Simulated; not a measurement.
```
CELL_PARAMETERS angstrom
      2.28846     1.32124     7.44373
     -2.28846     1.32124     7.44373
      0.00000    -2.64249     7.44373
ATOMIC_POSITIONS crystal
  Mg 0.50077 0.50077 0.50077
  Cd 0.99963 0.99963 0.99963
  Te 0.87379 0.87379 0.87379
  Te 0.37580 0.37580 0.37580
```

Relaxed-ion tensors in this frame from PBEsol. Proper piezoelectric stress tensor e (C/m²):

```
 0.00   0.00   0.00   0.00   0.03  -0.07
-0.07   0.07   0.00   0.03   0.00   0.00
 0.05   0.05  -0.12   0.00   0.00   0.00
```

Stiffness C (GPa):

```
59.8  30.5  26.4  -4.7   0.0   0.0
30.5  59.8  26.4   4.7   0.0   0.0
26.4  26.4  60.9   0.0   0.0   0.0
-4.7   4.7   0.0  11.0   0.0   0.0
 0.0   0.0   0.0   0.0  11.0  -4.7
 0.0   0.0   0.0   0.0  -4.7  14.7
```

The cell is a database entry relaxed within its symmetry; it need not be the phase found at ambient conditions. Spin-orbit coupling is not included.

### Question
Obtain the piezoelectric strain tensor d.

### Answer
d = e S with S = C⁻¹, in pC/N, worked from the rounded entries above. The rounding of e carries over into d, and the small entries d15 and d24 are only rough, since two terms nearly cancel in them:

```
 0.0   0.0   0.0   0.0   0.8  -4.5
-2.3   2.3   0.0   0.8   0.0   0.0
 1.5   1.5  -3.3   0.0   0.0   0.0
```
Away from Γ the polar cell without biaxial strain shows no imaginary mode on a 2×2×2 mesh.
